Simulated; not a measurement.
Consider BeS in the zinc blende structure (space group F-43m, No. 216).

```yaml
crystal:
  lattice:
    - [0.00000, 2.41904, 2.41904]
    - [2.41904, 0.00000, 2.41904]
    - [2.41904, 2.41904, 0.00000]
  atoms:
    - { symbol: Be, position: [0.00000, 0.00000, 0.00000] }
    - { symbol: S, position: [0.25000, 0.25000, 0.25000] }
```

Cartesian axes are those of the cell as printed.

Method: PBEsol/PAW, no spin-orbit coupling.

For the base:

Band gap: 2.91 eV
Volume per atom: 14.16 Å³

Modification: biaxial strain +2.50 %, plane normal [111], relaxed out of plane (Cartesian); in-plane vectors clamped, the third vector and the atoms free.

**Question.** What does the calculation give for the band gap, volume per atom, hole mass and energy relative to the base after the change?

**Answer.** The band gap falls by 0.084 eV, from 2.91 eV to 2.82 eV; the volume per atom increases by 0.57 Å³ (14.16 Å³ → 14.73 Å³); the hole mass amounts to 0.21 mₑ out of plane, 1.1 mₑ in plane (at Γ); the energy rises by 12 meV/atom.

Effective masses come from finite differences of ±0.01 Å⁻¹. No phonon test of stability was made.
